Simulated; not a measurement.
How the bulk modulus B0 of Ge₃Si (I4/mmm, No. 139; start mp-1187004) moves with the method

No measured value is used here.

```tsv
level (code)	value (GPa)	cell (Å³/atom)
LDA	79.1	17.32
PBE	67.2	18.51
PBEsol	77.3	17.65
r²SCAN	61.5	18.29
```

LDA, PBE, PBEsol, r²SCAN: the bulk modulus is −V dP/dV from two relaxed cells at ±2 % in volume. LDA, PBE, PBEsol, r²SCAN: the relaxation could not lower the start's symmetry, so the cell can be a saddle point above a distorted one. Each level is taken at its own relaxed cell. r²SCAN's is markedly longer along c and narrower along a than the other three, so its bulk modulus belongs to a differently shaped cell and isn't a pure effect of the functional at one geometry. Cutoffs differ between the levels. The program's density-functional and Hartree–Fock values are scalar-relativistic unless marked +SOC, with PAW data made under PBE.

The start is a Materials Project structure: a dense, ordered, hypothetical cell, not the diamond-type structure of real Si–Ge alloys, whose bulk modulus these values don't describe.

The program is an electronic-structure code.
